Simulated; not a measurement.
The starting structures come from a database of crystals and need not be the phases stable at ambient conditions.

By PBEsol, the system below comes out a metal.

Consider the following.

```xyz
2
Lattice="3.2348 0.0000 0.0000 -1.6174 2.8014 0.0000 0.0000 0.0000 3.1823" Properties=species:S:1:pos:R:3 pbc="T T T"
Mo     0.0000     0.0000     0.0000
P      0.0000     1.8676     1.5911
```

Space group of this cell: P-6m2. The cell is taken as given; by PBEsol its mean pressure is -4.5 GPa.

Level of theory: PBEsol (plane waves, PAW).

Varied: the period of the mesh across the current. Costs are rough processor-time ratios of whole runs on one shared host; the tightest setting serves as the reference and is not exact either. The current runs along the normal of (001).

| setting | rough cost against the tightest | ballistic conductance per area (both spins) (× 10¹⁵ S/m²) |
|---|---|---|
| 12×12 | about 1/5 | 0.76 |
| 18×18 | about 1/5 | 0.78 |
| 24×24 | about 1/4 | 0.75 |
| 42×42 | about 1/2 | 0.75 |
| 72×72 | 1 | 0.75 |

Problem. Which is the loosest setting from which on the ballistic conductance per area (both spins) stays within 0.015 × 10¹⁵ S/m² of the tightest one?

Solution. 24×24; its cost against the tightest setting's is about 1/4. The loosest setting misses by 0.011 × 10¹⁵ S/m².
